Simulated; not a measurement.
## PbSe: Pb → Ir

Start from PbSe in the rock salt structure (space group Fm-3m, No. 225; a = 6.1015 Å).

Perturbation: every Pb is replaced by Ir, then cell and atoms are relaxed.

Calculations: PBEsol (PAW, no SOC), earlier PAW set. Settings: 16×16×16 k-points, 0.05 eV Fermi–Dirac smearing, for the changed cell.

The volume per atom falls by 11.66 Å³ to 16.73 Å³ and the lattice parameter a drops by 0.9863 Å, from 6.102 Å to 5.115 Å. The space group is still Fm-3m (No. 225) and the shortest interatomic distance falls by 0.493 Å, from 3.051 Å to 2.558 Å. The band gap becomes zero (base: 0.17 eV).

Final structure:

```xyz
2
Lattice="0.0000 2.5576 2.5576 2.5576 0.0000 2.5576 2.5576 2.5576 0.0000" Properties=species:S:1:pos:R:3 pbc="T T T"
Se     0.0000     0.0000     0.0000
Ir     2.5576     2.5576     2.5576
```

With Pb present, leaving out spin-orbit coupling can change the band edges. Stability against distortions was not tested. As relaxed here, IrSe is a hypothetical phase, not in the database extracts checked. The final runs are not spin-polarised. An odd electron count without spin: IrSe. IrSe has a high density of states at the Fermi level and may be magnetic at this level. PbSe is a narrow-gap semiconductor in reality too, but the size of its gap here depends on the functional and on the missing spin-orbit coupling.
